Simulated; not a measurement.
Reference: WO3 (Pm-3m), PBEsol with spin-orbit coupling, rigid bands (plane waves, PAW); axes and stresses refer to this cell.

```yaml
crystal:
  lattice:
    - [3.79934, 0.00000, 0.00000]
    - [0.00000, 3.79934, 0.00000]
    - [0.00000, 0.00000, 3.79934]
  atoms:
    - { symbol: W, position: [0.00000, 0.00000, 0.00000] }
    - { symbol: O, position: [0.00000, 0.00000, 0.50000] }
    - { symbol: O, position: [0.50000, 0.00000, 0.00000] }
    - { symbol: O, position: [0.00000, 0.50000, 0.00000] }
```

* **electron conductivity mass**: 0.26 mₑ
* **Seebeck coefficient, n-type 1e19 cm⁻³**: -218 μV/K
* **Seebeck coefficient, p-type 1e19 cm⁻³**: 570 μV/K

```csv
Change,electron conductivity mass,"Seebeck coefficient, n-type 1e19 cm⁻³","Seebeck coefficient, p-type 1e19 cm⁻³"
hydrostatic pressure -2 GPa,?,?,570 μV/K
hydrostatic pressure 10 GPa,?,-217 μV/K,?
hydrostatic pressure 2 GPa,0.26 mₑ,-217 μV/K,569 μV/K
```

Q: Fill in the missing entries.

A: 
- hydrostatic pressure -2 GPa, electron conductivity mass: 0.26 mₑ
- hydrostatic pressure -2 GPa, Seebeck coefficient, n-type 1e19 cm⁻³: -218 μV/K
- hydrostatic pressure 10 GPa, electron conductivity mass: 0.26 mₑ
- hydrostatic pressure 10 GPa, Seebeck coefficient, p-type 1e19 cm⁻³: 568 μV/K

Masses are for dilute carriers at 300 K, harmonic means over directions unless an axis is named. Seebeck coefficients are for the stated density at 300 K, with one relaxation time for all states and whether or not that doping can be reached. Stresses and pressures are the targets of the relaxation.  The structure type is held under load, also where the real crystal would transform.

WO3 (Pm-3m) is not the form stable at room temperature and pressure; it is a metastable, high-pressure, high- or low-temperature or hypothetical form.
